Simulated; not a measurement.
# A computed series for TiSi2: response to strain

Consider TiSi₂ (space group Fddd, No. 70).

```xyz
6
Lattice="0.0000 4.1323 4.2827 2.4031 0.0000 4.2827 2.4031 4.1323 0.0000" Properties=species:S:1:pos:R:3 pbc="T T T"
Si     2.4031     5.4796     4.2827
Si     2.4031     2.7851     4.2827
Si     3.6047     4.8512     6.4240
Si     3.6047     7.5458     6.4240
Ti     0.0000     0.0000     0.0000
Ti     1.2016     2.0662     2.1413
```

Cartesian axes are those of the cell as printed.

Strains are applied to the cell and any free atomic positions relax; under biaxial strain the out-of-plane vector relaxes too; under stress the whole cell relaxes.

All numbers come from plane-wave PAW DFT at the PBE level (unnamed code 420 eV), no spin-orbit coupling.

Notes on the quantities. pressure: mean of the normal stresses, compression positive; energy relative to the base: free energy F.

| variant | shortest interatomic distance | pressure | energy relative to the base | space group |
|---|---|---|---|---|
| base | 2.535 Å | 0.0 GPa | 0 meV/atom | Fddd (No. 70) |
| biaxial strain −4.33 %, plane normal [001], relaxed out of plane | 2.524 Å | 12.0 GPa | +62 meV/atom | Fddd (No. 70) |
| biaxial strain −0.48 %, plane normal [001], relaxed out of plane | 2.533 Å | 1.1 GPa | +0.7 meV/atom | Fddd (No. 70) |
| biaxial strain +1.93 %, plane normal [001], relaxed out of plane | 2.542 Å | -3.6 GPa | +9.6 meV/atom | Fddd (No. 70) |
| isotropic strain −5.34 % | 2.404 Å | 33.5 GPa | +195 meV/atom | Fddd (No. 70) |
| uniaxial strain ε_xx = +1.75 % | 2.546 Å | -2.3 GPa | +4.0 meV/atom | Fddd (No. 70) |
| uniaxial stress, 2 GPa compression along x | 2.532 Å | – | +0.6 meV/atom | Fddd (No. 70) |
| tensor shear ε_yz = +0.81 % | 2.528 Å | 0.0 GPa | +0.9 meV/atom | C2/c (No. 15) |

Without a gap, meshes like the base's 13×13×13 leave anisotropic stresses uncertain by several tenths of a GPa, and small strain energies with them. Stability under load was not tested beyond the relaxation. All final runs are without spin polarisation.
